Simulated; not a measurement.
Cell and atoms of amorphous Ge$_{20}$O$_{40}$:

```xyz
60
Lattice="9.9751 -0.3584 0.0980 -0.3584 9.9270 0.3376 0.0980 0.3376 10.1070" Properties=species:S:1:pos:R:3 pbc="T T T"
Ge     2.4266     3.3256     2.2642
Ge     0.1171    10.1844     9.6508
Ge     3.7166     5.7707     4.2093
Ge     0.6483     4.9685     9.8277
Ge     7.4953     3.7801     3.2867
Ge     3.1656     8.8224     5.2265
Ge     5.6352     0.6279     4.0295
Ge     5.3473     3.4234     8.7512
Ge     7.8425     6.0787     5.9964
Ge     5.8467     8.7063     6.7896
Ge     7.1189     8.6563     9.8681
Ge     4.7166     7.7341     2.2575
Ge     1.2894     0.6915     6.2785
Ge     1.5718     7.3744     1.1099
Ge     5.5976     3.6383     5.6137
Ge     2.1090     2.8369     8.3599
Ge     5.5309     2.2571     1.5059
Ge    -0.1484     6.0597     3.6710
Ge     7.7741     5.4707     9.0580
Ge     0.1640     2.8987     4.2766
O      1.1525     3.7490     1.1217
O      5.1414     6.3072     3.2622
O      3.6163     3.5697     8.9512
O      0.8453     7.1145     2.7032
O      5.9510     2.5523     4.2839
O      3.7695     2.3559     1.6883
O      3.3400     7.3980     1.1973
O      8.5794     2.4034     3.5354
O      8.8525     4.4724    10.0342
O      7.0483     4.6589     5.0362
O      6.5117     7.0708     6.5046
O      0.0217     1.7859     5.6416
O      1.1907     6.6483     9.8957
O      1.1418     4.3204     8.2468
O      6.2123     0.8778     2.3566
O      4.0567     0.6963     4.8106
O      0.4162     4.6481     4.6362
O      9.0782     6.7839     4.9888
O      6.4496     9.7906     5.5012
O      4.1145     8.4242     6.7223
O      5.9614     2.2435     9.9083
O      6.2504     9.2431     8.4341
O      1.1564     1.8823     9.5139
O      1.4619     9.3100     5.5700
O      8.4379     5.2404     7.4146
O      0.1530     9.7117     7.9420
O      6.0590     8.2096     1.2408
O      2.4977     1.8620     6.9399
O      1.1024     8.9943     0.6404
O      1.5699     2.2769     3.4018
O      2.7042     7.0670     4.8158
O      6.0560     5.0212     9.0855
O      8.4931     5.1510     2.7407
O      4.1811     4.6641     5.5476
O      2.8127     4.8841     2.9761
O      6.3651     3.7738     1.9284
O      8.4042     9.8023    10.2966
O      7.9697     7.1363     9.5703
O      5.8633     2.8593     7.1478
O      4.3518     8.8836     3.5982
```

Computed with PBE, scalar-relativistic without spin-orbit coupling (plane waves to 420 eV, PAW).

The cell was made by melting and quenching with the CHGNet potential and then relaxed with DFT. O atoms were pushed apart under 1.9 Å during the dynamics, to hinder bonds among them. The hot cell started wider than the set density and was brought back towards it in steps. It is the lowest in DFT energy of 2 quenches. It is a model cell: composition and starting density were chosen by hand, and all elements were melted together. No dispersion term was used. A short ab initio anneal came between quench and relaxation. Its density started from a set value of 3.51 and ended at 3.48 g/cm³. The simulated quench (nominally 170 K/ps over its main leg) is rapid and tends to freeze in more defects than a deposited or slowly cooled glass has. Values belong to this one cell and scatter from quench to quench. Volume and shape were free in the relaxation.

Neighbours within Ge-Ge 2.81 Å, Ge-O 2.34 Å, O-O 1.58 Å count as bonded. Two cations that share two anions don't count as bonded, nor two that share one unless they lie closer than Ge-Ge 2.57 Å.

Task: Give the coordination numbers, mean bond lengths and angles.

Result: 
```
Item                                                             Result
---------------------------------  ------------------------------------
Mean coordination of Ge by anions            4.15 (17 with 4, 3 with 5)
Mean coordination of O                       2.08 (37 with 2, 3 with 3)
Mean Ge-O bond                     1.794 Å (spread 0.074 Å, 83 counted)
Bond angle at Ge                              mean 108.6°, spread 12.6°
Bond angle at O                               mean 127.2°, spread 14.0°
```

Task: Which atoms depart from the most common coordination of their element?

Result: Ge5 has 5 (O56 1.77 Å, O28 1.77 Å, O53 1.78 Å, O30 2.01 Å, O25 2.21 Å); Ge6 has 5 (O44 1.81 Å, O40 1.82 Å, O51 1.86 Å, O36 1.88 Å, O60 2.02 Å); Ge7 has 5 (O36 1.76 Å, O35 1.79 Å, O39 1.80 Å, O25 1.97 Å, O60 2.06 Å); O25 has 3 (Ge15 1.75 Å, Ge7 1.97 Å, Ge5 2.21 Å); O30 has 3 (Ge15 1.87 Å, Ge9 1.89 Å, Ge5 2.01 Å); O60 has 3 (Ge12 1.80 Å, Ge6 2.02 Å, Ge7 2.06 Å).

Task: List the pairs of like atoms that count as bonded by the rules above.

Result: There are none by these rules.
